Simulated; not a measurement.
# H-capped Si nanowire along [110], 30 atoms a period besides the caps

Levels: PBE (plane waves to 420 eV, PAW); r2SCAN (plane waves to 500 eV, PAW); the program with HSE06. Unmarked values and the geometry are of the first. Mesh 1×1×8. No spin polarisation. Periodic along z alone, with about 11 Å of vacuum beside it. An idealised model, cut from the bulk lattice. Symmetry and one short period hold its shape; lower forms weren't sought. HSE06 ran on a 1×1×5 mesh and at PBE's edge points. Buckling under compression is shut out by symmetry and the short period.

- period along the axis (46 atoms) = 3.915 Å
- largest distance between nuclei across the axis = 16.81 Å
- energy over the bulk Si and H2 molecule = +62 meV per atom other than the caps
- PBE gap = 1.23 eV, direct at Γ
- electron mass along the axis (PBE) = 0.13 mₑ
- hole mass along the axis (PBE) = 0.15 mₑ
- valence and conduction edges under the vacuum level (PBE) = 5.02 and 3.79 eV
- r2SCAN gap at this geometry = 1.44 eV
- HSE06 gap at this geometry = 1.86 eV
- axial stiffness dF/dε = 261 nN

```
CELL_PARAMETERS angstrom
     25.00000     0.00000     0.00000
      0.00000    28.00000     0.00000
      0.00000     0.00000     3.91485
ATOMIC_POSITIONS crystal
  Si 0.26850 0.47628 0.00000
  Si 0.26850 0.52372 0.50000
  Si 0.34640 0.37939 0.50000
  Si 0.34533 0.42720 0.00000
  Si 0.34533 0.57280 0.50000
  Si 0.34640 0.62061 0.00000
  Si 0.42338 0.28182 0.00000
  Si 0.42271 0.32971 0.50000
  Si 0.42275 0.47584 0.00000
  Si 0.42275 0.52416 0.50000
  Si 0.42271 0.67029 0.00000
  Si 0.42338 0.71818 0.50000
  Si 0.50000 0.23281 0.00000
  Si 0.50000 0.37849 0.50000
  Si 0.50000 0.42684 0.00000
  Si 0.50000 0.57316 0.50000
  Si 0.50000 0.62151 0.00000
  Si 0.50000 0.76719 0.50000
  Si 0.57662 0.28182 0.00000
  Si 0.57729 0.32971 0.50000
  Si 0.57725 0.47584 0.00000
  Si 0.57725 0.52416 0.50000
  Si 0.57729 0.67029 0.00000
  Si 0.57662 0.71818 0.50000
  Si 0.65360 0.37939 0.50000
  Si 0.65467 0.42720 0.00000
  Si 0.65467 0.57280 0.50000
  Si 0.65360 0.62061 0.00000
  Si 0.73150 0.47628 0.00000
  Si 0.73150 0.52372 0.50000
  H  0.21988 0.44464 0.00000
  H  0.21988 0.55536 0.50000
  H  0.29723 0.34841 0.50000
  H  0.29723 0.65159 0.00000
  H  0.37397 0.25119 0.00000
  H  0.37397 0.74881 0.50000
  H  0.50000 0.19977 0.70459
  H  0.50000 0.19977 0.29541
  H  0.50000 0.80023 0.20459
  H  0.50000 0.80023 0.79541
  H  0.62603 0.25119 0.00000
  H  0.62603 0.74881 0.50000
  H  0.70277 0.34841 0.50000
  H  0.70277 0.65159 0.00000
  H  0.78012 0.44464 0.00000
  H  0.78012 0.55536 0.50000
```
